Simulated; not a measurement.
The parent structure is PtS (space group P4_2/mmc, No. 131).

```
CELL_PARAMETERS angstrom
      3.47510     0.00000     0.00000
      0.00000     3.47510     0.00000
      0.00000     0.00000     6.06727
ATOMIC_POSITIONS crystal
  Pt 0.00000 0.50000 0.00000
  Pt 0.50000 0.00000 0.50000
  S  0.00000 0.00000 0.25000
  S  0.00000 0.00000 0.75000
```

Cartesian axes are those of the cell as printed.

Calculations: Kohn–Sham DFT with the PBEsol functional, run with PAW and 420 eV plane waves, no spin-orbit coupling.

Now apply this change: uniaxial strain ε_zz = −0.60 %, all other strain components held at zero, atoms relaxed at fixed cell.

Task: Predict the stress tensor and what it implies for the stiffness.

Result: Stress of the strained cell less that of the base (GPa, compression positive):
```
   0.85    0.00    0.00
   0.00    0.85    0.00
   0.00    0.00    1.99
```

Then −Δσ_ii/ε with ε = -0.0060 gives relaxed-ion elastic constants: C33 ≈ 331 GPa, C13 ≈ 142 GPa and C23 ≈ 142 GPa.

Stability against distortions was not tested.
